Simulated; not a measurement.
Defect: Sc-vacancy pair (Sc on one host Ti site, one O site vacant) in tetragonal SrTiO3, charge state +1. Level of theory: PBE, PAW (plane waves to 420 eV).

80-site cell at the relaxed PBE lattice, one k-point at (0.250, 0.250, 0.250), smearing 0.01 eV, spin-restricted, no finite-size correction. No zero-point or tunnelling terms. The charge state is imposed; whether it is stable for some Fermi level was not computed. Forms of the defect that were not tried may lie lower. The start lies 0.23 eV above the lowest site run (PBE).

Barriers: single points on a 2×2×2 k-point mesh shifted by half a step at the bands' geometries.

The step: a nearby O atom hops onto the vacant site (Sc-vacancy distance between ideal sites 1.97 → 4.40 Å). Atoms about the jump, Cartesian Å from the middle of the jump, before and after:

```
atom     x0     y0     z0     x1     y1     z1
----  -----  -----  -----  -----  -----  -----
O1     0.62  -0.54  -0.72  -0.62   0.54   0.72
Ti2    0.82  -0.77   1.24   0.70  -0.62   1.35
Sr3   -2.19  -0.73  -0.78  -2.23  -0.71  -0.79
Sr4    0.71   2.18  -0.81   0.71   2.20  -0.77
O5     1.82   0.96   1.21   2.01   0.74   1.08
O6    -0.69  -1.92   1.20  -0.72  -2.06   1.31
O7    -0.54   0.84  -2.75  -0.67   0.66  -2.40
Ti8    0.61  -0.62  -2.68   0.69  -0.63  -2.84
O9    -1.92   1.95  -0.79  -2.21   2.32  -0.84
O10    2.19  -1.90   1.20   1.93  -1.95   0.91
Sc11  -2.16   2.22   1.22  -2.05   2.05   1.20
O12   -0.78  -1.93  -2.73  -0.75  -2.00  -2.67
O13    0.63  -0.55   3.13   0.71  -0.52   3.21
O14    2.20   0.66  -2.73   2.01   0.68  -2.45
O15   -0.43   3.36   1.22  -0.60   3.50   1.34
O16   -3.56   0.73   1.20  -3.56   0.64   1.15
Sr17   0.64  -3.46  -0.73   0.68  -3.54  -0.77
Sr18   3.49  -0.67  -0.76   3.52  -0.68  -0.77
O19    1.99  -2.10  -2.73   1.92  -2.01  -2.47
Ti20  -2.13   2.09  -2.71  -2.04   2.09  -2.71
Sr21  -2.17  -0.72   3.27  -2.23  -0.74   3.20
O22   -2.07  -3.43  -0.77  -2.11  -3.37  -0.71
```

Task: Where do these atoms stand at the saddle point, and how high is it?

Result: 
| atom | x | y | z |
|---|---|---|---|
| O1 | -0.12 | 0.05 | -0.04 |
| Ti2 | 0.74 | -0.78 | 1.28 |
| Sr3 | -2.25 | -0.71 | -0.83 |
| Sr4 | 0.69 | 2.20 | -0.81 |
| O5 | 2.06 | 0.80 | 1.29 |
| O6 | -0.64 | -2.13 | 1.43 |
| O7 | -0.59 | 0.79 | -2.66 |
| Ti8 | 0.61 | -0.61 | -2.86 |
| O9 | -2.08 | 2.21 | -0.84 |
| O10 | 2.07 | -1.94 | 0.86 |
| Sc11 | -2.13 | 2.16 | 1.20 |
| O12 | -0.74 | -1.94 | -2.67 |
| O13 | 0.67 | -0.54 | 3.20 |
| O14 | 2.11 | 0.68 | -2.55 |
| O15 | -0.45 | 3.34 | 1.27 |
| O16 | -3.44 | 0.61 | 1.17 |
| Sr17 | 0.65 | -3.53 | -0.76 |
| Sr18 | 3.54 | -0.65 | -0.78 |
| O19 | 1.97 | -2.02 | -2.49 |
| Ti20 | -2.14 | 2.10 | -2.74 |
| Sr21 | -2.24 | -0.73 | 3.24 |
| O22 | -2.03 | -3.40 | -0.69 |
It lies 0.40 eV above the start and 0.43 eV above the end. The saddle point's order was not checked.
